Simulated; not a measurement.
# Effect of Cd → Sn on Cd

Start from Cd in the hcp (Mg type) structure (space group P6_3/mmc, No. 194; a = 2.962 Å, c = 5.801 Å).

The change: every Cd is replaced by Sn; the structure is relaxed again.

The values are results of r2SCAN (PAW, no spin-orbit coupling), earlier PAW set, not measurements. k-mesh 16×16×9 (Γ-centred); smearing 0.05 eV (Fermi–Dirac), for the changed cell.

* **Volume per atom**: 26.94 Å³ (base 22.04 Å³)
* **Density**: 7.32 g/cm³ (base 8.47 g/cm³)
* **Lattice parameter a**: 3.356 Å (base 2.962 Å)
* **c/a ratio**: 1.646 (base 1.958)
* **Space group**: P6_3/mmc (No. 194) (base P6_3/mmc (No. 194))
* **Shortest interatomic distance**: 3.356 Å (base 2.962 Å)
* **Band gap**: zero (base zero)

Whether these cells are dynamically stable was not tested. As relaxed here, Sn is a hypothetical phase, not in the database extracts checked. No dispersion term is included.
